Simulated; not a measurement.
The parent structure is Al2Au (space group Fm-3m, No. 225; a = 6.0611 Å; relaxed with 0.1 eV smearing). Axes: x, y, z lie along the cube axes.

All numbers come from PBE (PAW, no spin-orbit coupling).

It is then changed as follows: the cell is stretched by 3.00 % along z with no lateral relaxation; the atoms relax in the strained cell.

**Question.** Predict the stress tensor and what it implies for the stiffness.

**Answer.** Stress of the strained cell less that of the base (GPa, compression positive):
```
   -2.4     0.0     0.0
    0.0    -2.4     0.0
    0.0     0.0    -3.8
```

Then −Δσ_ii/ε with ε = 0.0300 gives secant stiffness values (nonlinear terms included at this strain): C33 ≈ 127 GPa, C13 ≈ 80 GPa and C23 ≈ 80 GPa.

As a check, the harmonic strain energy −½ V₀ Δσ:ε is 6.6 meV/atom; the computed energy rise is 6.8 meV/atom.

Whether these cells are dynamically stable was not tested.
